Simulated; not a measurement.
Base system: Mg$_{3}$Sb$_{2}$ (space group P-3m1, No. 164; a = 4.596 Å, c = 7.272 Å). Axes: x lies along a and z along c of the hexagonal cell.

Now apply this change: uniaxial stress, 0.5 GPa tension along z, with the cell and atoms free to relax against it.

Levels (PAW): PBE (420 eV, no spin-orbit coupling); PBE+SOC (420 eV, spin-orbit coupling included).

The geometry is relaxed with PBE.

* **PBE valence-band top at Γ**: 0.00, -0.32, -0.32 eV
* **PBE lowest conduction level above the VBM at special points**: K 0.31 eV; M 0.47 eV; L 0.48 eV; Γ 1.04 eV
* **PBE smallest direct gap**: 1.04 eV

Q: How does going to PBE+SOC change the valence-band top at Γ, lowest conduction level above the VBM at special points and smallest direct gap?

A: The valence-band top at Γ (three highest Kramers pairs, from the VBM) becomes 0.00, -0.25, -0.82 eV (PBE: 0.00, -0.32, -0.32 eV); the lowest conduction level above the VBM at special points changes from K 0.31 eV; M 0.47 eV; L 0.48 eV; Γ 1.04 eV to K 0.18 eV; M 0.34 eV; L 0.35 eV; Γ 0.92 eV; the smallest direct gap shrinks by 0.12 eV, from 1.04 eV to 0.92 eV.

Single points use the geometry relaxed with PBE. Differences between runs with and without spin-orbit coupling are approximate. With Sb present, leaving out spin-orbit coupling can change the band edges. Load acts through the strain it causes; cell and atoms are relaxed under it. Beyond what the load breaks, stability against distortions was not tested. A zero or small gap of Mg3Sb2 can be the functional's error rather than a property of the material.
